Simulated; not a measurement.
A periodic model of amorphous Si24O48Al:

```
AlO48Si24
1.0
   10.29997     0.23198    -0.17394
    0.23198    10.41094    -0.08973
   -0.17394    -0.08973    10.23246
Si O Al
24 48 1
Direct
  0.73911   0.29371   0.06514
  0.05478   0.64892   0.37726
  0.57463   0.90639   0.04349
  0.83401   0.72934   0.54828
  0.32546   0.41747   0.71612
  0.70802   0.99453   0.52546
  0.56614   0.17783   0.14481
  0.67625   0.53881   0.39233
  0.06856   0.96193   0.99744
  0.32951   0.14229   0.64470
  0.05903   0.05593   0.71660
  0.85070   0.28296   0.78659
  0.46382   0.89048   0.59032
  0.84769   0.55551   0.16521
  0.26276   0.76417   0.38999
  0.33278   0.20224   0.33786
  0.24436   0.54503   0.94568
  0.31515   0.78289   0.10047
  0.43763   0.42358   0.45936
  0.80877   0.81112   0.04507
  0.05188   0.17783   0.21203
  0.69032   0.84551   0.75079
  0.69756   0.28818   0.52096
  0.07869   0.45539   0.82667
  0.73939   0.13743   0.47933
  0.32575   0.14002   0.48481
  0.96854   0.65090   0.50972
  0.21945   0.15010   0.24602
  0.68981   0.85489   0.91638
  0.29166   0.63108   0.06887
  0.71537   0.98614   0.68751
  0.19507   0.87294   0.04916
  0.16373   0.41078   0.96403
  0.54121   0.30658   0.50529
  0.06897   0.95762   0.83843
  0.57469   0.31674   0.06664
  0.03746   0.97660   0.58302
  0.56620   0.93933   0.48076
  0.54942   0.79774   0.69562
  0.45296   0.81541   0.03344
  0.69581   0.86480   0.14662
  0.36427   0.50297   0.84796
  0.32979   0.35937   0.36273
  0.72458   0.59178   0.25568
  0.83573   0.65708   0.04361
  0.93033   0.41547   0.81068
  0.94235   0.16412   0.73871
  0.05923   0.10412   0.05681
  0.19053   0.13380   0.70969
  0.75238   0.40002   0.42759
  0.09636   0.81108   0.37030
  0.41554   0.01096   0.68233
  0.99091   0.05801   0.29973
  0.72864   0.17152   0.16817
  0.38940   0.27029   0.71507
  0.37893   0.49099   0.59045
  0.16528   0.40921   0.70016
  0.21241   0.61425   0.39661
  0.53082   0.05611   0.04325
  0.34372   0.81554   0.51762
  0.74165   0.31507   0.67181
  0.77990   0.24729   0.91934
  0.70920   0.64955   0.50202
  0.11765   0.60881   0.85504
  0.93741   0.88528   0.03582
  0.51895   0.52951   0.38350
  0.82953   0.41251   0.10717
  0.47565   0.16722   0.26920
  0.98466   0.58228   0.25006
  0.82516   0.88054   0.47174
  0.33755   0.79800   0.25949
  0.81497   0.75291   0.70633
  0.99397   0.95414   0.42216
```

The numbers are results of PBE, scalar-relativistic without spin-orbit coupling (plane waves to 420 eV, PAW), not measurements. Neutral PBE cell, which sets pressure and energy: sampling: a 2×2×2 Γ-centred mesh; Fermi-Dirac width 0.02 eV; collinear spin, started from a total moment of 1 μB. The usual formal charges leave 3 electrons over, so the level spacing at the Fermi energy parts defect or band states and needn't be the band gap.

Preparation: random packing, a CHGNet melt and quench, and a DFT relaxation. O atoms were pushed apart under 1.9 Å during the dynamics, to hinder bonds among them. The hot cell started wider than the set density and was brought back towards it in steps. It is the lowest in DFT energy of 2 quenches. It is a model cell: composition and starting density were chosen by hand, and all elements were melted together. No dispersion term was used. Its density was set to 2.225 g/cm³ and ended there. Cooling (nominally 320 K/ps over its main leg) ran many orders faster than in experiment, which tends to leave more defects and strain. One small periodic cell is one sample of the glass; other quenches scatter about these values. The volume was held where the preparation left it and the shape relaxed.

**Question.** Give the pressure, the energy against reference phases and the spacing of the highest filled and lowest empty levels.

**Answer.** 
* **Pressure on a 2×2×2 Γ-centred mesh**: 0.85 GPa
* **Largest force and stress component on that mesh (the relaxation ran on the zone centre alone)**: 0.41 eV/Å and 0.9 GPa
* **Energy relative to alpha cristobalite + corundum + silicon (lowest mix at this level among the phases computed, not always the ambient ones)**: 0.218 eV/atom
* **Level spacing at the Fermi energy on a 2×2×2 Γ-centred mesh (PBE)**: within the smearing (under twice its width)
* **Net moment**: 0.00 μB

**Question.** At PBE and the zone centre, how localised are the states just below and above the Fermi level (participation number: the atoms over which a state spreads)?

**Answer.** The highest filled state is spread over 37.6 atoms' worth, largest on Si21, with weights by element (charge in smoothed Voronoi cells) O 0.61, Si 0.38, Al 0.01. The lowest empty state is spread over 36.8 atoms' worth, largest on Si21, with weights by element (charge in smoothed Voronoi cells) O 0.60, Si 0.38, Al 0.01.

The spare electrons fill defect levels or the bottom of the conduction band, and the levels at the Fermi energy are partly filled.

Cut-offs for bonds: Si-Si 2.60 Å, Si-O 2.00 Å, Si-Al 2.55 Å, O-O 1.58 Å, O-Al 2.24 Å, Al-Al 2.66 Å. Two cations that share two anions don't count as bonded, nor two that share one unless they lie closer than Si-Si 2.38 Å, Si-Al 2.48 Å, Al-Al 2.59 Å.

A PBE run started with 1 μB on atoms that lack a bond or may hold spare charge kept moments. At the zone centre its energy is within 0.01 eV of that of the run started from a total moment, too close to rank the two, as their smearing widths differ.
